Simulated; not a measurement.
An H-capped Ge nanowire along [110], 24 atoms a period besides the caps, relaxed period 4.142 Å, atoms relaxed at each strain.

| strain | energy (meV a period) | axial force (nN) |
|---|---|---|
| -0.015 | +51.7 | -2.72 |
| +0.015 | +48.4 | +2.45 |

Computed with PBE (plane waves to 420 eV, PAW). Mesh 1×1×8. No spin polarisation. One-dimensional cell, images about 11 Å apart. An idealised model, cut from the bulk lattice. Symmetry and one short period hold its shape; lower forms weren't sought. Values not marked SOC lack spin–orbit coupling. Buckling under compression is shut out by symmetry and the short period. Energies are free energies at a Fermi–Dirac width of 0.02 eV, from the unstrained cell.

Largest distance between nuclei across the axis 15.0 Å.

Work out the axial stiffness dF/dε in two ways, and what it means for a modulus.

From the forces: (+2.45 − (-2.72))/0.030 = 172 nN. From the energies: (E₊ + E₋)/(ε² c) = 0.1001 eV/(0.015² × 4.142 Å) = 107.4 eV/Å = 172 nN. The two agree to within 1 %. A modulus needs an area, which is a convention at this size: a disc as wide as the nuclei (15.0 Å) gives 97 GPa, one 2.5 Å wider 72 GPa.
